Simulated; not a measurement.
# AlN: response to strain

The parent structure is AlN in the wurtzite structure (space group P6_3mc, No. 186; a = 3.1298 Å, c = 5.0173 Å). Axes: x lies along a and z along c of the hexagonal cell.

Strains are applied to the cell and any free atomic positions relax; under biaxial strain the out-of-plane vector relaxes too; under stress the whole cell relaxes.

Method: PBE, no spin-orbit coupling, earlier PAW set.

```json
[
 {"change": "base", "band gap": "4.04 eV", "electron mass": "–", "shortest interatomic distance": "1.902 Å"},
 {"change": "biaxial strain −2.97 %, plane normal [001], relaxed out of plane", "band gap": "4.41 eV", "electron mass": "0.27 mₑ out of plane, 0.33 mₑ in plane (at Γ)", "shortest interatomic distance": "?"},
 {"change": "biaxial strain −0.22 %, plane normal [001], relaxed out of plane", "band gap": "4.08 eV", "electron mass": "0.28 mₑ out of plane, 0.30 mₑ in plane (at Γ)", "shortest interatomic distance": "1.900 Å"},
 {"change": "biaxial strain +0.66 %, plane normal [001], relaxed out of plane", "band gap": "3.91 eV", "electron mass": "0.29 mₑ (at Γ)", "shortest interatomic distance": "1.910 Å"},
 {"change": "isotropic strain −3.19 %", "band gap": "?", "electron mass": "–", "shortest interatomic distance": "1.841 Å"},
 {"change": "isotropic strain +1.17 %", "band gap": "3.74 eV", "electron mass": "0.27 mₑ along c, 0.28 mₑ across (at Γ)", "shortest interatomic distance": "1.925 Å"},
 {"change": "uniaxial strain ε_yy = +2.37 %", "band gap": "3.78 eV", "electron mass": "0.29 mₑ along x, 0.28 mₑ along y, 0.28 mₑ along z (at Γ)", "shortest interatomic distance": "1.917 Å"},
 {"change": "uniaxial strain ε_zz = +1.81 %", "band gap": "3.96 eV", "electron mass": "0.27 mₑ along z, 0.29 mₑ across (at Γ)", "shortest interatomic distance": "1.911 Å"},
 {"change": "uniaxial stress, 1 GPa tension along z", "band gap": "4.04 eV", "electron mass": "0.28 mₑ along z, 0.30 mₑ across (at Γ)", "shortest interatomic distance": "1.903 Å"},
 {"change": "uniaxial stress, 5 GPa tension along z", "band gap": "4.04 eV", "electron mass": "0.27 mₑ along z, 0.30 mₑ across (at Γ)", "shortest interatomic distance": "1.905 Å"}
]
```

Problem. Some entries are withheld; estimate them.

Solution. 
- biaxial strain −2.97 %, plane normal [001], relaxed out of plane, shortest interatomic distance: 1.868 Å
- isotropic strain −3.19 %, band gap: 4.90 eV

Effective masses come from finite differences of ±0.01 Å⁻¹. Stability under load was not tested beyond the relaxation.
